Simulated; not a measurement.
Base system: Ge in the diamond structure (space group Fd-3m, No. 227; a = 5.675 Å). Axes: x, y, z lie along the cube axes.

Level of theory: DFT with r2SCAN, PAW potentials and a 500 eV plane-wave cutoff, scalar-relativistic without spin-orbit coupling.

For the base:

| Quantity | Value |
|---|---|
| Valley order | Γ 0.36 eV; L along ⟨111⟩ 0.43 eV; a point along ⟨100⟩, about 0.9 Å⁻¹ from Γ 0.79 eV |

Now apply this change: biaxial strain +1.59 %, plane normal [111], relaxed out of plane (Cartesian); in-plane vectors clamped, the third vector and the atoms free.

Problem. How does this affect the valley order and energy relative to the base?

Solution. The valley order (the lowest conduction-band minima on the path, energy above the VBM, named in the base's zone) goes from Γ 0.36 eV; L along ⟨111⟩ 0.43 eV; a point along ⟨100⟩, about 0.9 Å⁻¹ from Γ 0.79 eV to Γ 0.02 eV; L along [111] 0.05 eV; L along [1-11] 0.34 eV; a point along [001], about 0.9 Å⁻¹ from Γ 0.73 eV; the energy increases by 6.1 meV/atom.

The levels and masses belong to the bands next to the band gap. No phonon test of stability was made.
